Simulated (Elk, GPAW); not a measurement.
A GPAW input for a self-consistent single point of NiO (P1, 4 atoms in the cell) (DFT PBE, plane waves, GPAW PAW datasets PBE (gpaw-data 1.0.1)):

```python
from ase import Atoms
from ase.units import GPa
from gpaw import GPAW

atoms = Atoms(['Ni', 'Ni', 'O', 'O'],
              cell=[[4.096400, 2.048200, 2.048200],
                    [2.048200, 4.096400, 2.048200],
                    [2.048200, 2.048200, 4.096400]],
              scaled_positions=[[0.001750, -0.018696, 0.009958],
                                [0.512173, 0.509243, 0.476729],
                                [0.232751, 0.250262, 0.268031],
                                [0.753327, 0.759191, 0.745281]],
              pbc=True)

atoms.set_initial_magnetic_moments([2.0, -2.0, 0.0, 0.0])

calc = GPAW(spinpol=True,
            mode={'name': 'pw', 'ecut': 950},
            xc='PBE',
            kpts=(5, 5, 5),
            occupations={'name': 'fermi-dirac', 'width': 0.05},
            nbands=-6,
            convergence={'forces': 0.001, 'bands': -4},
            symmetry={'symmorphic': False, 'tolerance': 0.0005},
            maxiter=150)

atoms.calc = calc

energy = atoms.get_potential_energy()
print('Energy (eV):', round(energy, 6))
forces = atoms.get_forces()
print('Forces (eV/Ang):')
print(forces.round(5))
stress = atoms.get_stress()
print('Stress (GPa, Voigt):', (stress / GPa).round(4))
```

Question: Write the same calculation as an input for Elk.

Answer: This is the input that was run; spellings and numerical settings could be chosen otherwise.

```
tasks
  0

xctype
  20

spinpol
  .true.

reducebf
  0.5

rgkmax
  7.5

gmaxvr
  14.0

nxlo
  2

lorbcnd
  .true.

lmaxi
  3

swidth
  0.00183747

maxscl
  100

scale
  9.480840799

avec
    0.8164965809    0.4082482905    0.4082482905
    0.4082482905    0.8164965809    0.4082482905
    0.4082482905    0.4082482905    0.8164965809

atoms
  2
  'Ni.in'
  2
  0.0017500000  -0.0186960000  0.0099580000    0.0 0.0 -0.5
  0.5121730000  0.5092430000  0.4767290000    0.0 0.0 0.5
  'O.in'
  2
  0.2327510000  0.2502620000  0.2680310000    0.0 0.0 0.0
  0.7533270000  0.7591910000  0.7452810000    0.0 0.0 0.0

ngridk
  5 5 5
```

Basis settings and potentials, where a program has them, do not carry over. This input uses DFT, PBE, all-electron FP-LAPW, Elk's shipped species files, APW+lo basis with extra local orbitals.

The starting cell has typed, rounded lattice constants, without a prior relaxation at this level. Its atoms were displaced at random from the sites of space group no. 225. For this run, on top of that: lattice scaled by 0.98.
